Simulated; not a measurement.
A structure of (V,W)N alloy cell VW3N4 (rock salt start) off equilibrium:

```
CELL_PARAMETERS angstrom
      0.00000     4.30313     4.30313
      4.30321    -0.00075     4.30388
      4.30321     4.30388    -0.00075
ATOMIC_POSITIONS crystal
  V  0.00000 0.00000 0.00000
  W  0.00000 0.00000 0.50000
  W  0.00000 0.50000 0.00000
  W  0.00000 0.50000 0.50000
  V  0.50000 0.99999 0.00001
  W  0.50000 0.00000 0.50000
  W  0.50000 0.50000 0.00000
  W  0.50000 0.50000 0.50000
  N  0.26248 0.23752 0.23752
  N  0.25000 0.23345 0.76655
  N  0.25000 0.76655 0.23345
  N  0.23752 0.76248 0.76248
  N  0.76248 0.23752 0.23752
  N  0.75000 0.23345 0.76655
  N  0.75000 0.76655 0.23345
  N  0.73752 0.76248 0.76248
```

Level of theory: PBE (plane waves to 420 eV, PAW). Spin–orbit coupling is left out; the runs are not spin-polarised. Its k-point mesh 5×5×5, Fermi–Dirac width 0.05 eV.

### Question
What forces act on the atoms (eV/Å, in the order given), and what is the pressure?

### Answer
| atom | Fx | Fy | Fz |
|---|---|---|---|
| V1 | 0.000 | 0.000 | 0.000 |
| W2 | 0.000 | 0.000 | 0.000 |
| W3 | 0.000 | 0.000 | 0.000 |
| W4 | 0.000 | 0.000 | 0.000 |
| V5 | 0.000 | 0.001 | 0.000 |
| W6 | 0.000 | 0.000 | 0.000 |
| W7 | 0.000 | 0.000 | 0.000 |
| W8 | 0.000 | 0.000 | 0.000 |
| N9 | 0.612 | 0.000 | 0.000 |
| N10 | 0.000 | -0.350 | 0.351 |
| N11 | 0.000 | 0.350 | -0.351 |
| N12 | -0.612 | 0.000 | 0.000 |
| N13 | 0.612 | 0.000 | 0.000 |
| N14 | 0.000 | -0.351 | 0.350 |
| N15 | 0.000 | 0.351 | -0.350 |
| N16 | -0.612 | 0.000 | 0.000 |

Pressure: -1.52 GPa.
